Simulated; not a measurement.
```yaml
crystal:
  lattice:
    - [7.73319, -0.00183, 0.19903]
    - [-0.00154, 7.73464, 0.13104]
    - [1.23292, 2.21398, 33.29309]
  atoms:
    - { symbol: Si, position: [0.99834, 0.05964, 0.06167] }
    - { symbol: Si, position: [0.49699, 0.05769, 0.06551] }
    - { symbol: Si, position: [0.00132, 0.56289, 0.05060] }
    - { symbol: Si, position: [0.50073, 0.56192, 0.05362] }
    - { symbol: Si, position: [0.26215, 0.98422, 0.02722] }
    - { symbol: Si, position: [0.75253, 0.15809, 0.02707] }
    - { symbol: Si, position: [0.26762, 0.67723, 0.01341] }
    - { symbol: Si, position: [0.75530, 0.47569, 0.01340] }
    - { symbol: Si, position: [0.73023, 0.28797, 0.13751] }
    - { symbol: Si, position: [0.22308, 0.28714, 0.14327] }
    - { symbol: Si, position: [0.73068, 0.77370, 0.14299] }
    - { symbol: Si, position: [0.22618, 0.77402, 0.13765] }
    - { symbol: Si, position: [0.00198, 0.30827, 0.09796] }
    - { symbol: Si, position: [0.47416, 0.30815, 0.10048] }
    - { symbol: Si, position: [0.97652, 0.78415, 0.09780] }
    - { symbol: Si, position: [0.50195, 0.78209, 0.10045] }
    - { symbol: Si, position: [0.95691, 0.00152, 0.22198] }
    - { symbol: Si, position: [0.45437, 0.00127, 0.22099] }
    - { symbol: Si, position: [0.95263, 0.50079, 0.22431] }
    - { symbol: Si, position: [0.45763, 0.50105, 0.22314] }
    - { symbol: Si, position: [0.21509, 0.01108, 0.17963] }
    - { symbol: Si, position: [0.71860, 0.02178, 0.18015] }
    - { symbol: Si, position: [0.21380, 0.52152, 0.18348] }
    - { symbol: Si, position: [0.71846, 0.50959, 0.18252] }
    - { symbol: Si, position: [0.68135, 0.21438, 0.30410] }
    - { symbol: Si, position: [0.18447, 0.22514, 0.30557] }
    - { symbol: Si, position: [0.68192, 0.72761, 0.30637] }
    - { symbol: Si, position: [0.18527, 0.71848, 0.30366] }
    - { symbol: Si, position: [0.94652, 0.23406, 0.26425] }
    - { symbol: Si, position: [0.44171, 0.23412, 0.26316] }
    - { symbol: Si, position: [0.94065, 0.73894, 0.26430] }
    - { symbol: Si, position: [0.44858, 0.73862, 0.26340] }
    - { symbol: Si, position: [0.92619, 0.94327, 0.38677] }
    - { symbol: Si, position: [0.39536, 0.94502, 0.38840] }
    - { symbol: Si, position: [0.90017, 0.43957, 0.38589] }
    - { symbol: Si, position: [0.42244, 0.44333, 0.38768] }
    - { symbol: Si, position: [0.17504, 0.95461, 0.34333] }
    - { symbol: Si, position: [0.66941, 0.96003, 0.34958] }
    - { symbol: Si, position: [0.17359, 0.46032, 0.34789] }
    - { symbol: Si, position: [0.67070, 0.45316, 0.34332] }
    - { symbol: Si, position: [0.64435, 0.07836, 0.45807] }
    - { symbol: Si, position: [0.13890, 0.25226, 0.47707] }
    - { symbol: Si, position: [0.64058, 0.76067, 0.46963] }
    - { symbol: Si, position: [0.13769, 0.57011, 0.46153] }
    - { symbol: Si, position: [0.91964, 0.17886, 0.42865] }
    - { symbol: Si, position: [0.38410, 0.18226, 0.43010] }
    - { symbol: Si, position: [0.89189, 0.67545, 0.42696] }
    - { symbol: Si, position: [0.40554, 0.67916, 0.42942] }
    - { symbol: Ti, position: [0.44354, 0.42124, 0.90603] }
    - { symbol: Ti, position: [0.84188, 0.22201, 0.90492] }
    - { symbol: Ti, position: [0.24203, 0.01898, 0.90508] }
    - { symbol: Ti, position: [0.63961, 0.81814, 0.90641] }
    - { symbol: Ti, position: [0.04178, 0.62085, 0.90450] }
    - { symbol: Ti, position: [0.77406, 0.56462, 0.78339] }
    - { symbol: Ti, position: [0.17420, 0.36391, 0.78369] }
    - { symbol: Ti, position: [0.57435, 0.16383, 0.78393] }
    - { symbol: Ti, position: [0.97449, 0.96404, 0.78368] }
    - { symbol: Ti, position: [0.37492, 0.76370, 0.78342] }
    - { symbol: Si, position: [0.47900, 0.47022, 0.76515] }
    - { symbol: Si, position: [0.87875, 0.27052, 0.76544] }
    - { symbol: Si, position: [0.27974, 0.07058, 0.76543] }
    - { symbol: Si, position: [0.67971, 0.87116, 0.76522] }
    - { symbol: Si, position: [0.07948, 0.67055, 0.76548] }
    - { symbol: Si, position: [0.73691, 0.50908, 0.94003] }
    - { symbol: Si, position: [0.13303, 0.31667, 0.92296] }
    - { symbol: Si, position: [0.53847, 0.11531, 0.91888] }
    - { symbol: Si, position: [0.94085, 0.91169, 0.92347] }
    - { symbol: Si, position: [0.32714, 0.70457, 0.94004] }
    - { symbol: Si, position: [0.55766, 0.64170, 0.84598] }
    - { symbol: Si, position: [0.95795, 0.44288, 0.84542] }
    - { symbol: Si, position: [0.35842, 0.24197, 0.84543] }
    - { symbol: Si, position: [0.75702, 0.04160, 0.84542] }
    - { symbol: Si, position: [0.15752, 0.84065, 0.84547] }
    - { symbol: Si, position: [0.65841, 0.34358, 0.84536] }
    - { symbol: Si, position: [0.05800, 0.14186, 0.84491] }
    - { symbol: Si, position: [0.45704, 0.94007, 0.84542] }
    - { symbol: Si, position: [0.85648, 0.74126, 0.84555] }
    - { symbol: Si, position: [0.25903, 0.54240, 0.84553] }
    - { symbol: Ti, position: [0.59720, 0.69461, 0.69848] }
    - { symbol: Ti, position: [0.99743, 0.49416, 0.69786] }
    - { symbol: Ti, position: [0.39684, 0.29453, 0.69770] }
    - { symbol: Ti, position: [0.79821, 0.09457, 0.69760] }
    - { symbol: Ti, position: [0.19778, 0.89582, 0.69766] }
    - { symbol: Ti, position: [0.72881, 0.43599, 0.57713] }
    - { symbol: Ti, position: [0.13277, 0.23963, 0.57342] }
    - { symbol: Ti, position: [0.53484, 0.03596, 0.57599] }
    - { symbol: Ti, position: [0.92743, 0.83564, 0.57670] }
    - { symbol: Ti, position: [0.33059, 0.63961, 0.57755] }
    - { symbol: Si, position: [0.63617, 0.74118, 0.54293] }
    - { symbol: Si, position: [0.03202, 0.54689, 0.55647] }
    - { symbol: Si, position: [0.43327, 0.35003, 0.55635] }
    - { symbol: Si, position: [0.83955, 0.14395, 0.55861] }
    - { symbol: Si, position: [0.24031, 0.94439, 0.55844] }
    - { symbol: Si, position: [0.69247, 0.38744, 0.71608] }
    - { symbol: Si, position: [0.09236, 0.18803, 0.71654] }
    - { symbol: Si, position: [0.49270, 0.98876, 0.71615] }
    - { symbol: Si, position: [0.89321, 0.78831, 0.71625] }
    - { symbol: Si, position: [0.29196, 0.58827, 0.71615] }
    - { symbol: Si, position: [0.51518, 0.51717, 0.63630] }
    - { symbol: Si, position: [0.91531, 0.31759, 0.63609] }
    - { symbol: Si, position: [0.31470, 0.11681, 0.63564] }
    - { symbol: Si, position: [0.71246, 0.91588, 0.63635] }
    - { symbol: Si, position: [0.11393, 0.71704, 0.63629] }
    - { symbol: Si, position: [0.81361, 0.61765, 0.63630] }
    - { symbol: Si, position: [0.21450, 0.41715, 0.63593] }
    - { symbol: Si, position: [0.61485, 0.21612, 0.63606] }
    - { symbol: Si, position: [0.01375, 0.01755, 0.63581] }
    - { symbol: Si, position: [0.41470, 0.81602, 0.63633] }
    - { symbol: Te, position: [0.07847, 0.85625, 0.49747] }
    - { symbol: Te, position: [0.66291, 0.36328, 0.49663] }
    - { symbol: Te, position: [0.30920, 0.28527, 0.98651] }
    - { symbol: Te, position: [0.73318, 0.88356, 0.98730] }
```

The first 48 atoms are the substrate (Si), the rest the film (TiSi2-C49).

Method: PBE (plane waves to 420 eV, PAW). Spin–orbit coupling is left out; the runs are not spin-polarised. Its k-point mesh 4×4×1, Fermi–Dirac width 0.05 eV.

Describe the bonding at the interfaces and give the barriers.

A periodic stack without vacuum, C49 TiSi2 (0 1 0) on silicon (0 0 1), half a monolayer of Te at both interfaces (film strained to the substrate, started from cuts of the bulks and a machine-learned relaxation; slabs Si48 and Ti20Si40Te4, which can lie off the formulas): substrate slab Si48, film Ti20Si40Te4, surface cells [[2, 0], [2, 2]] and [[-1, 2], [-2, -1]], film strained by -3.3 and -2.5 %, outermost planes Si/Si and Si/Si as cut, which need not be the usual terminations and can put a slab off its formula.
| Quantity | Result |
|---|---|
| interface area | 59.8 Å² |
| period | 33.21 Å |
| heights between the nearest atoms of the two slabs at the two interfaces | 0.65 and 0.87 Å |
| Si–Te contacts across the interfaces within 1.22 times the sum of covalent radii | 4, mean 2.62 Å |
| Si–Si contacts across the interfaces within 1.22 times the sum of covalent radii | 3, mean 2.45 Å |
| Si–Ti contacts across the interfaces within 1.22 times the sum of covalent radii | 1, mean 3.21 Å |
| hole barrier (PBE) | 0.16 eV |
| electron barrier (PBE) | 0.45 eV |
